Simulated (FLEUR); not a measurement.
A self-consistent single point of LaAl₂ (Fd-3m, 6 atoms in the cell) with FLEUR.

Computed with PBEsol, all-electron FLAPW (FLEUR), scalar-relativistic valence in FLEUR.

The change in words: lattice scaled by 0.98. Reference geometry:
```xyz
6
Lattice="0.0000 4.0645 4.0645 4.0645 0.0000 4.0645 4.0645 4.0645 0.0000" Properties=species:S:1:pos:R:3 pbc="T T T"
La     0.0000     0.0000     0.0000
La     2.0322     2.0322     2.0322
Al     5.0806     5.0806     5.0806
Al     5.0806     3.0483     3.0483
Al     3.0483     3.0483     5.0806
Al     3.0483     5.0806     3.0483
```

Reference input (self-consistent single point, DFT, PBEsol, all-electron FLAPW (FLEUR), scalar-relativistic valence): Kmax = 4 1/bohr; GmaxXC = 16 1/bohr; xcFunctional = PBEs; jspins = 1; l_soc = F; mode = gauss; fermiSmearingEnergy = 0.00999582 Htr; mesh (inpgen div1-3) = 5 5 5; inpgen gamma flag = false; Gmax = 16 1/bohr; numbands = 0; maxIterBroyd = 15. This run's input differs from it in these lines:

```diff
@@ -3,5 +3,5 @@
 &input film=f /
-0.0000000000 4.0644650000 4.0644650000
-4.0644650000 0.0000000000 4.0644650000
-4.0644650000 4.0644650000 0.0000000000
+-0.0000000000 3.9831760000 3.9831760000
+3.9831760000 0.0000000000 3.9831760000
+3.9831760000 3.9831760000 -0.0000000000
 1.8897261246
@@ -48,5 +48,5 @@
          <bravaisMatrix>
-            <row-1>    0.0000000000000000     7.6807256930223389     7.6807256930223389</row-1>
-            <row-2>    7.6807256930223389     0.0000000000000000     7.6807256930223389</row-2>
-            <row-3>    7.6807256930223389     7.6807256930223389     0.0000000000000000</row-3>
+            <row-1>    0.0000000000000000     7.5271117460797292     7.5271117460797292</row-1>
+            <row-2>    7.5271117460797292     0.0000000000000000     7.5271117460797292</row-2>
+            <row-3>    7.5271117460797292     7.5271117460797292     0.0000000000000000</row-3>
          </bravaisMatrix>
```

Output (repeated stretches shortened):

```
 Iteration:     1   Distance:       4.02921128 me/bohr^3
 Iteration:     2   Distance:       3.81657649 me/bohr^3
 Iteration:     3   Distance:       0.72257949 me/bohr^3
 Iteration:     4   Distance:       0.17499539 me/bohr^3
 Iteration:     5   Distance:       0.14310081 me/bohr^3
   [... 4 lines left out ...]
 Iteration:    10   Distance:       0.00027547 me/bohr^3
 Iteration:    11   Distance:       0.00030471 me/bohr^3
 Iteration:    12   Distance:       0.00005608 me/bohr^3
 Iteration:    13   Distance:       0.00000386 me/bohr^3
 Run finished successfully
 Stop message:
   Structural relaxation: Done

[file out, last iteration]
             iter=     14
[...]
          total density-effective poten   -3.0133597435E+04
          total charge density-energy d   -4.7443086031E+02
 Updated energy parameters for spin:           1
[...]
 fermi energy and band-weighting factors:
    0.452051    0.459607    0.459607

[...]
FERMIE:
          first approx. to ef    (T=0)  :   0.376729 htr   (energy of the highest occ. eigenvalue)
          number of occ. states  (T=0)  :        174
          first approx. to seigv (T=0)  :  -1.118470 htr
          sum of weights of occ. states :  17.072000
          sum of semicore charge        :   0.000000 e
          fermi energy=   0.37596 har   work function= -10.23052 ev
          number of valence electrons=  34.00000
   [... lines left out ...]
          total moment                 =     0.00000
 Direct bandgap for spin            1 :    8.2807640918217129E-003  Htr
 ---->    free energy=                    -17958.2834436881 htr
   [... lines left out ...]
      extrapolation for T->0
 ---->    total electron energy=          -17958.2834436881 htr
 ***** TOTAL FORCES ON ATOMS *****
 TOTAL FORCE FOR ATOM TYPE=  1  X= -1.882   Y= -1.882   Z= -1.882
                       FX_TOT= 0.000000 FY_TOT= 0.000000 FZ_TOT= 0.000000
 TOTAL FORCE FOR ATOM TYPE=  2  X=  7.527   Y=  7.527   Z=  7.527
                       FX_TOT= 0.000000 FY_TOT= 0.000000 FZ_TOT= 0.000000
 Structural relaxation: Done
```

The run converged in 13 iterations. FLEUR gives forces in its relaxation mode, with a further iteration, so its stop message speaks of a relaxation. Against the reference run the total energy rises by 1.9 meV/atom.

The starting cell comes from a database of computed structures (which also holds hypothetical and non-ambient phases and stackings), without a prior relaxation at this level. For this run, on top of that: lattice scaled by 0.98. Values depend on the basis (sphere radii, cutoffs, local orbitals), which need not be converged. The log's line on a gap gives a spacing of levels on this mesh, which the program prints for metals too.

Cost on one core of a shared machine: roughly 2 min.
